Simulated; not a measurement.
The starting structures come from a database of crystals and need not be the phases stable at ambient conditions.

By PBEsol, the system below comes out a metal.

A figure of merit of an interconnect metal is its ballistic conductance per area.

Given:

```yaml
crystal:
  lattice:
    - [3.76239, 0.00000, 0.00000]
    - [0.00000, 3.76239, 0.00000]
    - [0.00000, 0.00000, 3.76239]
  atoms:
    - { symbol: Mg, position: [0.00000, 0.00000, 0.00000] }
    - { symbol: Co, position: [0.00000, 0.50000, 0.50000] }
    - { symbol: Co, position: [0.50000, 0.00000, 0.50000] }
    - { symbol: Co, position: [0.50000, 0.50000, 0.00000] }
    - { symbol: C, position: [0.50000, 0.50000, 0.50000] }
```

Space group of this cell: Pm-3m, anti-perovskite. The cell is taken as given; by PBEsol its mean pressure is -5.7 GPa.

The converged state is a weak ferromagnet: 0.37 μB on each Co, 1.03 μB per cell in total.

The current flows along the normal of the first two printed cell vectors, the (001) plane of the conventional cell. No spin-orbit coupling; the value is a mean over 0.1 eV about the Fermi level. The run is spin-polarised; the ferromagnetic order is imposed and was not compared with others.

Problem. Estimate the ballistic conductance per area that PBEsol returns for this system.

Solution. 0.49 × 10¹⁵ S/m² for both spins, 0.075 from spin up and 0.42 from spin down (polarisation -70 %).
